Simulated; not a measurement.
A structure of polar orthorhombic HfO2 with two Ga and one O vacancy, 48 sites off equilibrium:

```yaml
crystal:
  lattice:
    - [10.58774, 0.00000, 0.00000]
    - [0.00000, 10.13816, 0.00000]
    - [0.00000, 0.00000, 5.10122]
  atoms:
    - { symbol: Ga, position: [0.25579, 0.37244, 0.29383] }
    - { symbol: Hf, position: [0.26735, 0.86872, 0.27944] }
    - { symbol: Hf, position: [0.76602, 0.36984, 0.25504] }
    - { symbol: Hf, position: [0.76884, 0.87318, 0.25730] }
    - { symbol: Ga, position: [0.48272, 0.36274, 0.72119] }
    - { symbol: Hf, position: [0.48472, 0.87784, 0.77844] }
    - { symbol: Hf, position: [0.98177, 0.36607, 0.75687] }
    - { symbol: Hf, position: [0.98652, 0.86525, 0.75967] }
    - { symbol: Hf, position: [0.23586, 0.13984, 0.77360] }
    - { symbol: Hf, position: [0.23807, 0.62638, 0.77007] }
    - { symbol: Hf, position: [0.72873, 0.13376, 0.75067] }
    - { symbol: Hf, position: [0.73234, 0.62779, 0.77515] }
    - { symbol: Hf, position: [0.01879, 0.12929, 0.26462] }
    - { symbol: Hf, position: [0.02093, 0.62993, 0.26667] }
    - { symbol: Hf, position: [0.51000, 0.14503, 0.25324] }
    - { symbol: Hf, position: [0.52147, 0.64665, 0.29127] }
    - { symbol: O, position: [0.42875, 0.97245, 0.11756] }
    - { symbol: O, position: [0.92925, 0.47304, 0.10277] }
    - { symbol: O, position: [0.93085, 0.96806, 0.10667] }
    - { symbol: O, position: [0.33121, 0.47222, 0.58390] }
    - { symbol: O, position: [0.31629, 0.96761, 0.62722] }
    - { symbol: O, position: [0.81815, 0.47182, 0.60354] }
    - { symbol: O, position: [0.82133, 0.97020, 0.60637] }
    - { symbol: O, position: [0.07333, 0.02866, 0.61002] }
    - { symbol: O, position: [0.07395, 0.52891, 0.61155] }
    - { symbol: O, position: [0.57127, 0.02507, 0.59548] }
    - { symbol: O, position: [0.56665, 0.52426, 0.61625] }
    - { symbol: O, position: [0.18450, 0.02879, 0.11829] }
    - { symbol: O, position: [0.18929, 0.51915, 0.10766] }
    - { symbol: O, position: [0.67713, 0.03412, 0.09800] }
    - { symbol: O, position: [0.66692, 0.52951, 0.11463] }
    - { symbol: O, position: [0.14270, 0.26613, 0.49343] }
    - { symbol: O, position: [0.14212, 0.76202, 0.51526] }
    - { symbol: O, position: [0.64307, 0.25765, 0.46909] }
    - { symbol: O, position: [0.64200, 0.76013, 0.51461] }
    - { symbol: O, position: [0.09353, 0.24823, 0.97919] }
    - { symbol: O, position: [0.11523, 0.76043, 0.01220] }
    - { symbol: O, position: [0.59499, 0.27082, 0.96925] }
    - { symbol: O, position: [0.61449, 0.77167, 0.02147] }
    - { symbol: O, position: [0.34982, 0.26335, 0.05230] }
    - { symbol: O, position: [0.36828, 0.71928, 0.04157] }
    - { symbol: O, position: [0.84907, 0.23945, 0.99697] }
    - { symbol: O, position: [0.86102, 0.73388, 0.00529] }
    - { symbol: O, position: [0.39580, 0.22043, 0.55276] }
    - { symbol: O, position: [0.39275, 0.73987, 0.53666] }
    - { symbol: O, position: [0.89055, 0.23673, 0.49871] }
    - { symbol: O, position: [0.89307, 0.73509, 0.50243] }
```

Calculation: PBE (plane waves to 420 eV, PAW). Spin–orbit coupling is left out. Its k-point mesh 2×2×4, Fermi–Dirac width 0.01 eV.

Question: What forces act on the atoms (eV/Å, in the order given), and what is the pressure?

Answer: 
```tsv
atom	Fx	Fy	Fz
Ga1	-0.173	-0.392	0.107
Hf2	-0.053	-0.046	-0.091
Hf3	-0.053	-0.075	-0.083
Hf4	-0.123	-0.034	-0.039
Ga5	0.082	-0.263	0.136
Hf6	0.079	-0.094	-0.057
Hf7	0.070	-0.059	-0.081
Hf8	-0.001	0.044	-0.068
Hf9	0.141	0.170	0.033
Hf10	0.041	0.106	-0.171
Hf11	0.107	-0.022	-0.099
Hf12	0.069	0.021	-0.196
Hf13	-0.165	-0.059	-0.032
Hf14	-0.171	0.064	-0.055
Hf15	-0.107	-0.137	-0.025
Hf16	0.280	0.159	0.211
O17	-0.096	0.066	-0.046
O18	0.003	-0.033	0.004
O19	0.065	0.013	-0.053
O20	0.078	-0.071	-0.221
O21	0.061	-0.016	0.025
O22	0.022	-0.047	0.018
O23	0.043	-0.026	0.000
O24	0.025	0.044	0.002
O25	0.048	-0.012	-0.008
O26	-0.029	0.033	-0.088
O27	0.012	-0.161	0.067
O28	-0.031	0.035	-0.014
O29	0.123	-0.111	0.111
O30	-0.023	0.066	0.030
O31	-0.327	-0.005	0.003
O32	-0.012	0.254	-0.098
O33	0.028	-0.017	0.071
O34	-0.003	0.122	0.163
O35	-0.063	0.050	0.025
O36	0.096	0.061	0.235
O37	0.052	0.070	0.056
O38	-0.124	0.283	-0.139
O39	-0.026	0.040	-0.012
O40	0.108	0.313	0.088
O41	0.004	-0.145	-0.054
O42	0.039	-0.020	0.071
O43	0.053	-0.042	0.082
O44	-0.020	0.065	0.050
O45	-0.082	-0.051	0.094
O46	-0.025	-0.116	0.007
O47	-0.022	-0.022	0.040
```

Pressure: -0.49 GPa.
